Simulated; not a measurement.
Worked example: self-consistent single point of ZrCuSiP (P4mm, 8 atoms in the cell) in the unnamed code.

Level of theory: PBEsol, default PAW files made with PBE (plane waves; the unnamed code).

```
ZrCuSiP
1.0
    3.57551     0.00000     0.00000
    0.00000     3.57551     0.00000
    0.00000     0.00000     9.47875
Zr Si Cu P
2 2 2 2
Direct
  0.00000   0.50000   0.77665
  0.50000   0.00000   0.22862
  0.50000   0.50000   0.00000
  0.00000   0.00000   0.00000
  0.50000   0.50000   0.50000
  0.00000   0.00000   0.50000
  0.00000   0.50000   0.32819
  0.50000   0.00000   0.67181
```

Reference input (self-consistent single point, DFT, PBEsol, plane waves, default PAW files made with PBE): basis.ecutwfc = 30.9 Ry; kpoints.mp_grid.grid = 9 9 4; hamiltonian.xc = pbesol; hamiltonian.pseudopotentials = {kind: paw} (the program's default PAW files); scf.occupations.method = gaussian; scf.occupations.width = 0.0073 Ry. This run's input differs from it in these lines:

Unnamed-code input:
```diff
@@ -18,3 +18,3 @@
 kpoints:
-  mp_grid: { grid: [9, 9, 4] }
+  mp_grid: { grid: [15, 15, 7] }
 hamiltonian:
@@ -23,3 +23,3 @@
 scf:
-  occupations: { method: gaussian, width: 0.0073 Ry }
+  occupations: { method: fermi_dirac, width: 0.0735 Ry }
 output:
```

The program printed (abridged):

```
SCF iter   1: F=—  HF=-24169.849507 eV  |F-HF|=—  |Δ(HF+E_count)|=         —  Δρ=5.07e-2  dr2=3.88e0  ethr=1.77e-3  ⟨swp⟩=7.6  Hψ=45960  notcnv=0
all-band conjugate gradients solve this SCF's bands
preconditioner: auto → Kerker (q_TF=auto, 2.546 Å⁻¹)
SCF iter   2: F=—  HF=-24169.611656 eV  |F-HF|=—  |Δ(HF+E_count)|=   2.38e-1  Δρ=1.91e-2  dr2=8.67e-1  ethr=1.77e-3  ⟨swp⟩=1.0  Hψ=11520  notcnv=0
   [... lines left out ...]
SCF iter   5: F=—  HF=-24169.518494 eV  |F-HF|=—  |Δ(HF+E_count)|=   4.73e-4  Δρ=2.45e-4  dr2=2.31e-4  ethr=1.44e-5  ⟨swp⟩=1.0  Hψ=11438  notcnv=0
SCF iter   6: F=—  HF=-24169.518555 eV  |F-HF|=—  |Δ(HF+E_count)|=   6.17e-5  Δρ=1.11e-4  dr2=8.21e-5  ethr=2.88e-7  ⟨swp⟩=2.3  Hψ=16695  notcnv=0
SCF iter   7: F=—  HF=-24169.518661 eV  |F-HF|=—  |Δ(HF+E_count)|=   1.06e-4  Δρ=2.35e-5  dr2=3.89e-6  ethr=1.03e-7  ⟨swp⟩=1.0  Hψ=9943  notcnv=0
SCF iter   8: F=-24169.518661 eV  HF=-24169.518661 eV  |F-HF|=3.32e-8  |Δ(HF+E_count)|=   4.56e-7  Δρ=4.24e-6  dr2=5.04e-8  ethr=1.25e-10  ⟨swp⟩=8.2  Hψ=43506  notcnv=0
SCF 1 converged in 8 iterations: F = -24169.518661 eV  dr2 = 5.04e-8
Free energy (F): -24169.518661 eV
Internal energy: -24156.930329 eV  (E = F + TS)
E sigma→0 (E₀):  -24163.224495 eV
Entropy (-TS):   -12.588332 eV (-1573.541 meV/atom)
Fermi energy:    14.012053 eV
--- Forces (eV/Å), atoms counted from 1 ---
  atom   1  Zr    -0.00000000    -0.00000000    -0.69633478
  atom   2  Zr     0.00000000     0.00000000     0.19963414
  atom   3  Si     0.00000000     0.00000000     0.16710000
  atom   4  Si     0.00000000    -0.00000000     0.16710000
  atom   5  Cu     0.00000000    -0.00000000     0.04386931
  atom   6  Cu    -0.00000000     0.00000000     0.04386931
  atom   7  P     -0.00000000     0.00000000    -0.05787380
  atom   8  P      0.00000000    -0.00000000     0.13264290
--- Stress (GPa, compression-positive) ---
        5.866022      -0.000000       0.000000
       -0.000000       5.866022      -0.000000
        0.000000      -0.000000       5.616255
  P = ⅓ Tr σ = 5.7828 GPa (57.828 kbar)
  The stress holds the Pulay correction. Without it, at fixed plane waves, as pw.x and ABINIT print it: P = 5.7306 GPa
```

The run converged in 8 iterations. Against the reference run the free energy drops by 643 meV/atom, the pressure goes from -2.91 to 5.78 GPa and the largest force goes from 0.921 to 0.696 eV/Å.

The starting cell comes from a database of computed structures (which also holds hypothetical and non-ambient phases and stackings), without a prior relaxation at this level. Its lattice was rescaled by up to half a per cent. One atom was moved a little off its site on purpose. Spin polarisation is off. The pressure of about 6 GPa is no measure of how far the cell is from its ground-state equilibrium volume: it comes mainly from the very wide Fermi–Dirac smearing (0.0735 Ry), which acts as a very high electronic temperature and also lowers the free energy through the entropy term. With the reference's narrow smearing the same cell has a negative pressure. The unnamed code's pressure includes its estimate of the finite-basis (Pulay) stress.

Cost on one core of a shared machine: roughly 2 min.
